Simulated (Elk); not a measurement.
Several settings converged on AlSb (R3m, 2 atoms in the cell)

```xyz
2
Lattice="0.0000 3.0608 3.0608 3.0608 0.0000 3.0608 3.0608 3.0608 0.0000" Properties=species:S:1:pos:R:3 pbc="T T T"
Al     0.0289     0.0289     0.0289
Sb     1.5304     1.5304     1.5304
```

Base method: Elk with PBE, all-electron FP-LAPW, Elk's shipped species files, APW+lo basis with extra local orbitals.

Base settings: xctype = 20; rgkmax = 8; stype = 3; swidth = 0.000367493 Ha; ngridk = 3 3 3; gmaxvr = 16 1/bohr; nxlo = 2; lorbcnd = true; rmtscf = 0.96; lmaxi = 2.

**The density cutoff**

The second cell is the first with its lattice scaled by 0.98.

The mesh stays at the base's, so the ladder's end is converged at best in this setting alone.

Only quantities that move along the ladder and can be compared are tabulated; the gap is left out on so coarse a mesh.

```tsv
gmaxvr	free energy less the last step's (meV/atom)	energy of the compressed cell less the first (meV/atom)
6.9 1/bohr	-3.24	67.12
7.8 1/bohr	-0.24	65.08
8.5 1/bohr	0.06	65.02
9.8 1/bohr	0.01	65.07
11 1/bohr	-0.02	65.08
13.9 1/bohr	0.00	65.11
16 1/bohr	0.00	65.13
```

Coarsest gmaxvr that holds the free energy within 2 meV/atom of the last step, with all finer ones: 7.8 1/bohr; the step before is off by 3.2 meV/atom.

Coarsest gmaxvr that holds the energy of the compressed cell less the first within 0.5 meV/atom of the last step, with all finer ones: 7.8 1/bohr; the step before is off by 2.0 meV/atom.

**The setting lmaxapw**

The mesh stays at the base's, so the ladder's end is converged at best in this setting alone.

Only quantities that move along the ladder and can be compared are tabulated; the gap is left out on so coarse a mesh.

```csv
lmaxapw,free energy less the last step's (meV/atom)
6,-2.46
7,-1.02
9,-0.11
10,-0.02
12,0.01
14,0.00
```

Coarsest lmaxapw that holds the free energy within 2 meV/atom of the last step, with all finer ones: 7; the step before is off by 2.5 meV/atom.

**The setting lmaxo**

The mesh stays at the base's, so the ladder's end is converged at best in this setting alone.

Only quantities that move along the ladder and can be compared are tabulated; the gap is left out on so coarse a mesh.

```tsv
lmaxo	free energy less the last step's (meV/atom)
3	19.54
4	1.77
5	-0.31
7	-0.20
8	0.00
```

Coarsest lmaxo that holds the free energy within 2 meV/atom of the last step, with all finer ones: 4; the step before is off by 20 meV/atom.

On the base run: the starting cell has typed, rounded lattice constants, without a prior relaxation at this level. Its lattice was rescaled by up to half a per cent. One atom was moved a little off its site on purpose. Values depend on the basis (sphere radii, cutoffs, local orbitals), which need not be converged.

Left out of this page: 2 runs of the series outside the window shown, repeating another row's setting, or not comparable.
